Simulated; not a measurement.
Worked example: relaxation of the atoms of a (001) slab of Zr (cut from a hypothetical double-hcp parent, stacked ABAC, of space group no. 194, not from zirconium's stable hcp phase; 4 atoms in the cell) in the unnamed code.

Method of the run: PBE (plane waves, PAW; the unnamed code).

The change in words: atoms moved at random; relax: default → atoms; relax.f_tol: default → 0.1 eV/Å. Reference geometry:
```xyz
4
Lattice="3.2194 0.0000 0.0000 -1.6097 2.7881 0.0000 0.0000 0.0000 17.7689" Properties=species:S:1:pos:R:3 pbc="T T T"
Zr     0.0210    -0.0707    12.8882
Zr     0.0213     0.0436     7.6436
Zr     0.0305     1.8829     4.8860
Zr     1.5369     0.9323    10.1201
```

Reference input (self-consistent single point, DFT, PBE, plane waves, default PAW files): basis.ecutwfc = 30.9 Ry; kpoints.mp_grid.grid = 7 7 1; hamiltonian.xc = pbe; hamiltonian.pseudopotentials = {kind: paw} (the program's default PAW files); scf.occupations.method = fermi_dirac; scf.occupations.width = 0.0073 Ry. This run's input differs from it in these lines:

Unnamed-code input:
```diff
@@ -6,6 +6,6 @@
   atoms:
-    - { symbol: Zr, position: [-0.006153, -0.025359, 0.725322] }
-    - { symbol: Zr, position: [0.014426, 0.015641, 0.430168] }
-    - { symbol: Zr, position: [0.347158, 0.675341, 0.274975] }
-    - { symbol: Zr, position: [0.644569, 0.334377, 0.569541] }
+    - { symbol: Zr, position: [0.002049, -0.022171, 0.727206] }
+    - { symbol: Zr, position: [0.008050, 0.014710, 0.429080] }
+    - { symbol: Zr, position: [0.343950, 0.674079, 0.274526] }
+    - { symbol: Zr, position: [0.645951, 0.333382, 0.569194] }
 basis:
@@ -23,2 +23,4 @@
     width: 0.0073 Ry
+relax:
+  f_tol: 0.1
 output:
```

Output (repeated stretches shortened):

```
   [... SCF lines of the steps left out ...]
relax step   1: F+E_penalty+E_count = -16733.27960934 eV  Δ(F+E_penalty+E_count) = +0.000e0 eV  max|allowed force component| = 9.087e-1 eV/Å  Δτ_max = 0.0000 Å  (6 SCF iters, dr2 threshold 1.00e-4 eV, accepted)
relax step   2: F+E_penalty+E_count = -16733.52845917 eV  Δ(F+E_penalty+E_count) = -2.488e-1 eV  max|allowed force component| = 1.808e-1 eV/Å  Δτ_max = 0.1949 Å  (6 SCF iters, dr2 threshold 5.16e-5 eV, accepted)
relax step   3: F+E_penalty+E_count = -16733.52566586 eV  Δ(F+E_penalty+E_count) = +2.793e-3 eV  max|allowed force component| = 2.703e-1 eV/Å  Δτ_max = 0.1484 Å  (9 SCF iters, rejected (line search))
relax step   4: F+E_penalty+E_count = -16733.53793833 eV  Δ(F+E_penalty+E_count) = -9.479e-3 eV  max|allowed force component| = 4.823e-2 eV/Å  Δτ_max = 0.0742 Å  (8 SCF iters, accepted)
Free energy (F): -16733.537938 eV
Internal energy: -16733.289137 eV  (E = F + TS)
E sigma→0 (E₀):  -16733.413538 eV
Entropy (-TS):   -0.248801 eV (-62.200 meV/atom)
Fermi energy:    6.556604 eV
--- Forces (eV/Å), atoms counted from 1 ---
  atom   1  Zr    -0.01274415     0.00804791    -0.04487082
  atom   2  Zr    -0.01069613     0.00720405    -0.02945602
  atom   3  Zr     0.00269542    -0.00735309     0.02614005
  atom   4  Zr     0.02074629    -0.00789926     0.04824978
--- Stress (GPa, compression-positive) ---
       -0.717108       0.109008      -0.016537
        0.109008      -0.683483       0.038464
       -0.016537       0.038464      -0.168032
  P = ⅓ Tr σ = -0.5229 GPa (-5.229 kbar)
  The stress holds the Pulay correction. Without it, at fixed plane waves, as pw.x and ABINIT print it: P = -0.5332 GPa
   [... lines left out ...]
  atoms:
    - { symbol: Zr, position: [-0.0036150416994246547, -0.0025860361091269404, 0.713816225830128] }
    - { symbol: Zr, position: [0.00672271128423924, -0.0014684864812682292, 0.4246320093144602] }
    - { symbol: Zr, position: [0.3410182429017809, 0.6685049639269005, 0.28589765370973047] }
    - { symbol: Zr, position: [0.6558740875134044, 0.33554955866349445, 0.575660111145681] }
```

The run converged.  The full log also holds: “iter 5 did not close the SCF: its close was put off for the readings that it lacked (scf_convergence_deferred on its scf_iter line)”.

Summary of the result:
Free energy E − TS (on the zero of these files): -16733.5379 eV
Fermi level (on the code's own zero): 6.56 eV
Pressure averaged over the cell with its vacuum: -0.52 GPa
Largest force (vector length): 0.053 eV/Å
Relaxation steps: 4

The starting cell was generated: these elements placed on a structure prototype, without a prior relaxation; it need not be a known phase or ordering of this composition. The slab is cut from that crystal, and its faces start unrelaxed. Its atoms were displaced at random. For this run, on top of that: atoms moved at random.

Cost on one core of a shared machine: roughly 40 s.
